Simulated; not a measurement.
We consider antifluorite Li2Se, described by r²SCAN0 (PAW).

Numerical settings: plane-wave cutoff 600 eV, 8×8×8 k mesh, scalar-relativistic PAW data made under PBE.

Cell (relaxed at this level):

```cif
data_Li8Se4
_chemical_formula_sum 'Li8 Se4'
_space_group_name_H-M_alt 'Fm-3m'
_space_group_IT_number 225
_space_group_name_Hall '-F 4 2 3'
_cell_length_a 5.96484
_cell_length_b 5.96484
_cell_length_c 5.96484
_cell_angle_alpha 90.000
_cell_angle_beta 90.000
_cell_angle_gamma 90.000
loop_
_atom_site_label
_atom_site_type_symbol
_atom_site_symmetry_multiplicity
_atom_site_Wyckoff_symbol
_atom_site_fract_x
_atom_site_fract_y
_atom_site_fract_z
_atom_site_occupancy
Li1 Li 8 c 0.25000 0.25000 0.25000 1
Se1 Se 4 a 0.00000 0.00000 0.00000 1
```
(The calculation used a cell of 3 atoms; values per cell refer to that cell.)

Question: Predict the Voigt–Reuss–Hill shear modulus (Hill average), elastic constant C44, elastic constant C12, Poisson ratio, Young modulus and elastic constant C11.

Answer: 
- Voigt–Reuss–Hill shear modulus (Hill average) = 29.2 GPa
- elastic constant C44 = 30.7 GPa
- elastic constant C12 = 18.3 GPa
- Poisson ratio = 0.183
- Young modulus = 69.2 GPa
- elastic constant C11 = 72.5 GPa

Elastic constants are with the ions relaxed.

The computed numbers hold no vibrational or temperature effects.

The program is a quantum-chemistry and plane-wave code.
